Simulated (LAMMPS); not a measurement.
Impacts of C atoms on a fresh (111) slab of Si (diamond structure) at 300 K, 7° from the normal (azimuth 22°), up to 40 at each energy; slab depth and time followed grow with the energy.

Model: classical MD, pair style tersoff/zbl, file SiC.tersoff.zbl (LAMMPS).

| energy (eV) | mean depth of stopped ions | reflected | sputter yield | vacant sites below 4 Å |
|---|---|---|---|---|
| 50 | 5 ± 1 Å | 5 of 40 | 0.03 ± 0.02 atoms/ion | 0.12 ± 0.05 |
| 100 | 9 ± 1 Å | 5 of 40 | 0.07 ± 0.04 atoms/ion | 0.7 ± 0.1 |
| 200 | 13 ± 1 Å | 0 of 40 | 0.05 ± 0.03 atoms/ion | 3.2 ± 0.2 |

Caution: no electronic stopping, which lengthens ranges.

Caution: some ions came near the held bottom, so the tail is cut.

Caution: depths under zero lie above the old surface, the extra atoms can include the ion, and sites are counted after a short relaxation.

Errors shown are sampling errors alone.
